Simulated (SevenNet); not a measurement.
**Rock-salt FeO**

Level of theory: the machine-learned potential SevenNet-l3i5 (trained on PBE and PBE+U data).

Cell (relaxed at this level):

Space group Fm-3m (No. 225); a = 4.3418 Å, b = 4.3418 Å, c = 4.3418 Å, α = 90.00°, β = 90.00°, γ = 90.00°

```json
[
 {"atom": "Fe", "site": "4a", "symmetry": "m-3m", "x": "0.0000", "y": "0.0000", "z": "0.0000"},
 {"atom": "O", "site": "4b", "symmetry": "m-3m", "x": "0.5000", "y": "0.5000", "z": "0.5000"}
]
```
(The calculation used a cell of 2 atoms; values per cell refer to that cell.)

* **volume per atom**: 10.23 Å³/atom
* **lattice constant a (pseudo-cubic)**: 4.342 Å

Measured, for comparison: equilibrium volume per atom 10.18 Å³/atom, lattice constant a 4.334 Å (temperature not stated, extrapolated to stoichiometric FeO, cubic cell; as tabulated in Kolorenč and Mitas (2008), arXiv:0712.3610). Computed (rounded) less measured: equilibrium volume per atom +0.5 %, lattice constant a +0.2 %.

A machine-learned potential is trained on density-functional data: it inherits that level's misses and adds fitting errors of its own.

Note: the model gives imaginary modes for this phase (in the spectrum interpolated from a supercell).
